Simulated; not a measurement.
Take KNbO3 in the cubic perovskite structure (space group Pm-3m, No. 221; a = 3.9962 Å) as the base. Axes: x, y, z lie along the cube axes.

The values are results of r2SCAN/PAW, no SOC, not measurements.

Before the change:

```
Property   Result
--------  -------
Band gap  1.95 eV
```

It is then changed as follows: uniaxial strain ε_zz = +1.57 %, all other strain components held at zero; the atoms relax in the strained cell.

**Question.** Predict the new band gap.

**Answer.** The band gap shrinks by 0.05 eV to 1.90 eV.

**Question.** What does the calculation give for the stress after the change?

**Answer.** The stress (xx, yy, zz, yz, xz, xy; compression positive) amounts to (-1.21, -1.21, -6.13, 0.00, 0.00, 0.00) GPa.

No phonon test of stability was made. Many cubic perovskites are stable only at high temperature; tilts and polar distortions were not tested. This is not the structure that KNbO3 has at room temperature and ambient pressure.
